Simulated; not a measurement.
```xyz
40
Lattice="3.0971 0.0000 0.0000 0.0000 4.3798 0.0000 0.0000 0.0000 31.1917" Properties=species:S:1:pos:R:3 pbc="T T T"
Si     0.0000    -0.0595     0.0000
C      1.5485     0.9372     0.0000
Al     1.5485     2.1496     1.5421
N      0.0000     3.2876     1.5084
Al     0.0000     0.0083     3.0989
N      1.5485     1.1042     3.1320
Al     1.5485     2.1958     4.6771
N      0.0000     3.2953     4.6604
Al     0.0000     0.0067     6.2273
N      1.5485     1.1057     6.2357
Al     1.5485     2.1960     7.7938
N      0.0000     3.2960     7.7895
Al     0.0000     0.0063     9.3517
N      1.5485     1.1059     9.3538
Al     1.5485     2.1961    10.9139
N      0.0000     3.2959    10.9129
Al     0.0000     0.0063    12.4740
N      1.5485     1.1059    12.4745
Al     1.5485     2.1961    14.0351
N      0.0000     3.2958    14.0350
Al     0.0000     0.0063    15.5958
N      1.5485     1.1059    15.5958
Al     1.5485     2.1961    17.1565
N      0.0000     3.2958    17.1567
Al     0.0000     0.0063    18.7176
N      1.5485     1.1059    18.7172
Al     1.5485     2.1961    20.2777
N      0.0000     3.2959    20.2787
Al     0.0000     0.0063    21.8400
N      1.5485     1.1059    21.8379
Al     1.5485     2.1960    23.3979
N      0.0000     3.2960    23.4022
Al     0.0000     0.0067    24.9644
N      1.5485     1.1057    24.9560
Al     1.5485     2.1958    26.5146
N      0.0000     3.2953    26.5312
Al     0.0000     0.0083    28.0928
N      1.5485     1.1042    28.0597
Al     1.5485     2.1496    29.6496
N      0.0000     3.2876    29.6833
```

The numbers are results of PBE (plane waves to 420 eV, PAW), not measurements. No spin–orbit coupling; PBE gaps are too small against experiment. Its k-point mesh 8×6×1, Fermi–Dirac width 0.01 eV.

### Question
This cell holds two materials in layers. Name them, and give its gap.

### Answer
A (110) superlattice of 1 layers of SiC and 19 of AlN (both in the zinc blende type), in-plane lattice that of SiC; the cell holds Si1C1Al19N19 (AlN held in this type, which need not be the stable form).
```
Quantity                                                                                Value
----------------------------------------------------------------------  ---------------------
strain of bulk AlN held on this lattice, in plane and along the normal  -0.53 %, then +0.26 %
PBE gap of the superlattice over the mesh and listed points off it                    2.47 eV
```
